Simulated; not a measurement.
System: GaP (P6₃mc, No. 186; start mp-8882; another space group than a measured phase of this formula). Method: PBE0 form with 50 % exact exchange (PAW).

Input file:

Input:
```yaml
crystal:
  lattice:
    - [3.8326560248, 0.0, 0.0]
    - [-1.9163280124, 3.3191774815, 0.0]
    - [0.0, 0.0, 6.3189935798]
  atoms:
    - { symbol: Ga, position: [0.6666666667, 0.3333333333, 0.5000637076] }
    - { symbol: Ga, position: [0.3333333333, 0.6666666667, 0.0000637076] }
    - { symbol: P, position: [0.6666666667, 0.3333333333, 0.8739362924] }
    - { symbol: P, position: [0.3333333333, 0.6666666667, 0.3739362924] }
basis:
  ecutwfc: 460
  ecutrho_ratio: 4
  xc_grid: 2
kpoints:
  mp_grid: { grid: [9, 9, 4] }
hamiltonian:
  xc: { preset: pbe0, exx: 0.5 }
  dispersion: none
  pseudopotentials: { kind: paw }
scf:
  occupations: { method: fermi_dirac, width: 0.01 }
  convergence: { dr2_threshold: 0.0000000004 }
output:
  forces: true
  stress: true
  eigenvalues: true
```

Question: How many irreducible k-points, plane waves at Γ does the program set up, and what pressure does the run end with?

Answer: 36 irreducible k-points, 1799 plane waves at Γ; P = -0.60 GPa, so the cell is stretched and would shrink at this level.

The run printed, among other lines:

```
WARN output.stress: scf.exx.energy_threshold = 1e-6 eV is looser than the 4e-8 eV advised for a stress under a hybrid functional (1e-8 eV for each atom of the …
Crystal: 4 atoms, lattice volume = 80.386 Å³
Basis set: ecut = 460 eV, 1799 PW (Γ), exchange–correlation on 54×54×90 points (8 copies of the dense FFT grid, shifted against one another)
Bands: 22, of which v1, the nominal top of the filled ones, is band 18 counted from 1 (17 counted from 0)
Symmetry: 12 space group operations
Space group: P63mc (ITA 186), of the structure as read, at distance tolerance 4.3e-5 Å
k-points: 36 of 324 (time reversal used)
Functional: x = pbe(κ = 0.804, μ = 0.2195149727645171), c = pbe(β = 0.06672455060314922), warm-up for x = 0.5 pbe(κ = 0.804, μ = 0.2195149727645171) + 0.5 exact, c = pbe(β = 0.06672455060314922)
SCF iter   1: F=—  HF=-9079.050432 eV  |F-HF|=—  |Δ(HF+E_count)|=         —  Δρ=1.92e-3  dr2=5.10e-3
SCF iter   2: F=—  HF=-9079.049684 eV  |F-HF|=—  |Δ(HF+E_count)|=   7.48e-4  Δρ=4.98e-4  dr2=2.48e-4
  ...
Crystal: 4 atoms, lattice volume = 80.386 Å³
Initial density: handed on by an earlier stage of this run
Functional: x = 0.5 pbe(κ = 0.804, μ = 0.2195149727645171) + 0.5 exact, c = pbe(β = 0.06672455060314922)
Crystal: 4 atoms, lattice volume = 80.386 Å³
Crystal: 4 atoms, lattice volume = 80.386 Å³
SCF iter   4: F=—  HF=-9084.499613 eV  |F-HF|=—  |Δ(HF+E_count)|=   6.40e-9  Δρ=6.56e-7  dr2=6.20e-10
SCF iter   5: F=-9084.499613 eV  HF=-9084.499613 eV  |F-HF|=1.89e-10  |Δ(HF+E_count)|=   1.14e-9  Δρ=3.39e-7  dr2=1.93e-10
SCF 4 converged in 5 iterations: F = -9084.499613 eV  dr2 = 1.93e-10
Free energy (F): -9084.499613 eV
Internal energy: -9084.499613 eV  (E = F + TS)
E sigma→0 (E₀):  -9084.499613 eV
Fermi energy:    7.860667 eV
--- Stress (GPa, compression-positive) ---
       -0.540406       0.000000      -0.000000
        0.000000      -0.540406       0.000000
       -0.000000       0.000000      -0.707782
  P = ⅓ Tr σ = -0.5962 GPa (-5.962 kbar)
```

The PAW data were made under PBE.

Note: cell and atoms aren't relaxed at this level (pressure -0.6 GPa).

A start named mp-… is a Materials Project structure, which can be a computed phase never made.

The program is an electronic-structure code.
